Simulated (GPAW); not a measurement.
GPAW run on CaPdF₆ (R-3, 8 atoms in the cell): self-consistent single point.

Computed with PBEsol, GPAW PAW datasets PBEsol (made by gpaw-setup) (plane waves; GPAW).

The change in words: lattice scaled by 0.98. Reference geometry:
```xyz
8
Lattice="2.5705 1.4841 4.8918 -2.5705 1.4841 4.8918 0.0000 -2.9682 4.8918" Properties=species:S:1:pos:R:3 pbc="T T T"
Ca     0.0000     0.0000     7.3377
Pd     0.0000     0.0000     0.0000
F      0.8243    -1.6550     6.0171
F     -0.8243     1.6550     8.6583
F      1.0211     1.5414     6.0171
F     -1.0211    -1.5414     8.6583
F     -1.8455     0.1136     6.0171
F      1.8455    -0.1136     8.6583
```

Reference input (self-consistent single point, DFT PBEsol, plane waves, GPAW PAW datasets PBEsol (made by gpaw-setup)): mode = pw; ecut = 900 eV; xc = PBEsol; kpts = 4 4 4; mesh shift (steps) = 0 0 0; occupations.name = fermi-dirac; occupations.width = 0.05 eV; nbands = -8; convergence.forces = 0.001 eV/Å; convergence.bands = -6; symmetry.symmorphic = false; symmetry.tolerance = 0.0005. This run's input differs from it in these lines:

```diff
@@ -5,5 +5,5 @@
 atoms = Atoms(['Ca', 'Pd', 'F', 'F', 'F', 'F', 'F', 'F'],
-              cell=[[2.570505, 1.484082, 4.891793],
-                    [-2.570505, 1.484082, 4.891793],
-                    [0.000000, -2.968164, 4.891793]],
+              cell=[[2.519095, 1.454400, 4.793957],
+                    [-2.519095, 1.454400, 4.793957],
+                    [0.000000, -2.908801, 4.793957]],
               scaled_positions=[[0.500000, 0.500000, 0.500000],
```

Output (repeated stretches shortened):

```
     iter     time        total  log10-change:
                         energy   eigst   dens  force
iter:   1 --:--:--   -50.040017   +0.23
iter:   2 --:--:--   -46.083275   -0.60  -1.20
iter:   3 --:--:--   -36.991829   -0.02  -1.26
iter:   4 --:--:--   -37.046564   -1.26  -1.51
iter:   5 --:--:--   -37.901806   -1.10  -1.53
iter:   6 --:--:--   -36.748823   -0.93  -1.64
iter:   7 --:--:--   -36.734289   -2.63  -2.35
iter:   8 --:--:--   -36.725061c  -2.78  -2.44
iter:   9 --:--:--   -36.723587c  -3.07  -2.60
iter:  10 --:--:--   -36.723004c  -4.48  -2.86
iter:  11 --:--:--   -36.723512c  -3.43  -2.94
   [... lines left out ...]
iter:  16 --:--:--   -36.723090c  -4.89  -3.74
iter:  17 --:--:--   -36.723011c  -5.37  -3.60
iter:  18 --:--:--   -36.722985c  -5.07  -3.88
iter:  19 --:--:--   -36.722986c  -6.89  -4.30c
iter:  20 --:--:--   -36.722985c  -6.59  -4.48c
iter:  21 --:--:--   -36.722985c  -6.98  -4.77c
iter:  22 --:--:--   -36.722986c  -6.44  -4.71c
iter:  23 --:--:--   -36.722985c  -6.99  -4.65c
iter:  24 --:--:--   -36.722985c  -7.28  -4.93c
iter:  25 --:--:--   -36.722985c  -7.11  -4.98c
iter:  26 --:--:--   -36.722985c  -7.00  -5.01c
iter:  27 --:--:--   -36.722985c  -7.84c -5.10c
iter:  28 --:--:--   -36.722985c  -9.30c -5.90c -4.18c
Converged after 28 iterations.

Dipole moment: (0.000000, 0.000000, -0.000000) |e|*Ang

Energy contributions relative to reference atoms: (reference = -171884.231635)

Kinetic:        +41.710970
Potential:      -42.858058
External:        +0.000000
XC:             -34.807438
Entropy (-ST):   -0.000000
Local:           -0.768459
SIC:             +0.000000
--------------------------
Free energy:    -36.722985
Extrapolated:   -36.722985

Showing only first 2 kpts
 Kpt  Band  Eigenvalues  Occupancy
  0    32      0.40669    2.00000
  0    33      0.40758    2.00000
  0    34      3.26772    0.00000
  0    35      3.26872    0.00000

  1    32      0.63724    2.00000
  1    33      0.64904    2.00000
  1    34      3.29201    0.00000
  1    35      3.46714    0.00000

Fermi level: 1.94788

Gap: 2.382 eV
Transition (v -> c):
   [... lines left out ...]
Direct gap: 2.414 eV
   [... lines left out ...]
  2 F     0.39584    0.44029    0.38757
  3 F    -0.39584   -0.44029   -0.38757
  4 F    -0.57922    0.12267    0.38757
  5 F     0.57922   -0.12267   -0.38757
  6 F     0.18338   -0.56296    0.38757
  7 F    -0.18338    0.56296   -0.38757

Stress tensor:
    -0.035011    -0.000000    -0.000000
    -0.000000    -0.035011    -0.000000
    -0.000000    -0.000000    -0.036752
Stress (GPa, Voigt): [-5.6094 -5.6094 -5.8883 -0.     -0.     -0.    ]
```

The run converged in 28 iterations. GPAW prints stress with tension positive. Against the reference run the free energy rises by 19.4 meV/atom, the largest force goes from 0.060 to 0.708 eV/Å and the gap on the mesh goes from 2.136 to 2.382 eV.

At such cutoffs GPAW's stress carries a finite-basis (Pulay) error, which enters relaxed cells too; its log prints stress with tension positive.

The starting cell comes from a database of computed structures (which also holds hypothetical and non-ambient phases and stackings), without a prior relaxation at this level. For this run, on top of that: lattice scaled by 0.98.

Cost on one core of a shared machine: roughly 2 min.
